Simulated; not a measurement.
The starting structures come from a database of crystals and need not be the phases stable at ambient conditions.

By PBEsol, the system below comes out a metal.

The ballistic (Sharvin) conductance counts the channels at the Fermi level: G/A = (e²/h) × channels of both spins per area.

```
CELL_PARAMETERS angstrom
      4.68366     0.00000     0.00000
      0.00000     4.68366     0.00000
      0.00000     0.00000     4.68366
ATOMIC_POSITIONS crystal
  V  0.75000 0.00000 0.50000
  V  0.25000 0.00000 0.50000
  V  0.50000 0.25000 0.00000
  V  0.50000 0.75000 0.00000
  V  0.00000 0.50000 0.75000
  V  0.00000 0.50000 0.25000
  Si 0.00000 0.00000 0.00000
  Si 0.50000 0.50000 0.50000
```

The cell is taken as given; by PBEsol it stands under a pressure of -4.4 GPa.

Signs of the converged moments (0: under 0.4 μB), in the order of the atoms: 0 0 0 0 0 0 0 0.

The current flows along the normal of the first two printed cell vectors, the (001) plane of the conventional cell. No spin-orbit coupling; the value is a mean over 0.1 eV about the Fermi level. The run is spin-polarised; it started from ferromagnetic moments on V, which vanished, so the state is non-magnetic.

Question: Predict the ballistic conductance per area from PBEsol run with an electronic-structure code.

Answer: 0.94 × 10¹⁵ S/m² for both spins.
